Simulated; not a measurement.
The parent structure is InP in the zinc blende structure (space group F-43m, No. 216).

```
CELL_PARAMETERS angstrom
      0.00000     2.97976     2.97976
      2.97976     0.00000     2.97976
      2.97976     2.97976     0.00000
ATOMIC_POSITIONS crystal
  In 0.00000 0.00000 0.00000
  P  0.25000 0.25000 0.25000
```

Cartesian axes are those of the cell as printed.

Calculations: PBE, no SOC.

Strains are applied to the cell and any free atomic positions relax.

One change was made to it. Results:

```tsv
quantity	base	after
band gap	0.44 eV	0.33 eV
energy relative to the base (free energy F)	0 meV/atom	+4.0 meV/atom
shortest interatomic distance	2.581 Å	2.570 Å
```

Question: What was done to the base?
A) tensor shear ε_xy = +2.00 %
B) tensor shear ε_xy = +0.86 %
C) tensor shear ε_xy = +1.14 %
D) tensor shear ε_xy = +1.71 %

Answer: D, tensor shear ε_xy = +1.71 %. For comparison, the energy relative to the base in the other runs: tensor shear ε_xy = +0.86 % gives +1.0 meV/atom; tensor shear ε_xy = +2.00 % gives +5.5 meV/atom; tensor shear ε_xy = +1.14 % gives +1.8 meV/atom.

Gaps are Kohn–Sham eigenvalue differences; semilocal functionals usually give less than the measured gap. No phonon test of stability was made.
